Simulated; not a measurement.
The starting structures come from a database of crystals and need not be the phases stable at ambient conditions.

By PBEsol, the system below comes out a metal.

Given:

```xyz
6
Lattice="4.7247 0.0000 0.0000 -2.3623 4.0917 0.0000 2.3623 1.3639 3.8577" Properties=species:S:1:pos:R:3 pbc="T T T"
Ta     2.3623     1.3639     0.9644
Ta     4.7247     2.7278     1.9288
Co     2.3623     2.7278     3.3755
Co     2.3623     4.0917     1.4466
Co     1.1812     4.7737     3.3755
Co     3.5435     4.7737     3.3755
```

Space group of this cell: Fd-3m, cubic Laves (MgCu2 type). The cell is taken as given; by PBEsol its mean pressure is -4.5 GPa.

Converged moments: -0.31 μB on each Co and 0.03 μB on each Ta, a weak ferromagnet whose majority spin is spin down.

The current flows along the normal of the first two printed cell vectors, the (111) plane of the conventional cell. No spin-orbit coupling; the value is a mean over 0.1 eV about the Fermi level. The run is spin-polarised; the ferromagnetic order is imposed and was not compared with others.

Task: Give the ballistic conductance per area that the program with PBEsol yields.

Result: 0.87 × 10¹⁵ S/m² for both spins, 0.59 from spin up (the minority spin) and 0.28 from spin down (the majority spin; polarisation 35 % in favour of the minority spin).
